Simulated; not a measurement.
A computed series for SrO: response to strain

Base system: SrO in the rock salt structure (space group Fm-3m, No. 225).

```yaml
crystal:
  lattice:
    - [0.00000, 2.56121, 2.56121]
    - [2.56121, 0.00000, 2.56121]
    - [2.56121, 2.56121, 0.00000]
  atoms:
    - { symbol: Sr, position: [0.00000, 0.00000, 0.00000] }
    - { symbol: O, position: [0.50000, 0.50000, 0.50000] }
```

Strains are applied to the cell and any free atomic positions relax.

Level of theory: PBEsol, PAW, 420 eV (scalar-relativistic without spin-orbit coupling).

Candidates:
(a) isotropic strain +2.50 %
(b) isotropic strain +3.00 %
(c) isotropic strain +1.50 %
(d) isotropic strain −0.50 %
(e) isotropic strain −1.00 %

Notes on the quantities. energy relative to the base: free energy F.

### Question
Order them by energy relative to the base, lowest first.

### Answer
(d) isotropic strain −0.50 % (+1.1 meV/atom), (e) isotropic strain −1.00 % (+4.6 meV/atom), (c) isotropic strain +1.50 % (+9.4 meV/atom), (a) isotropic strain +2.50 % (+25 meV/atom), (b) isotropic strain +3.00 % (+36 meV/atom)

Stability against distortions was not tested.
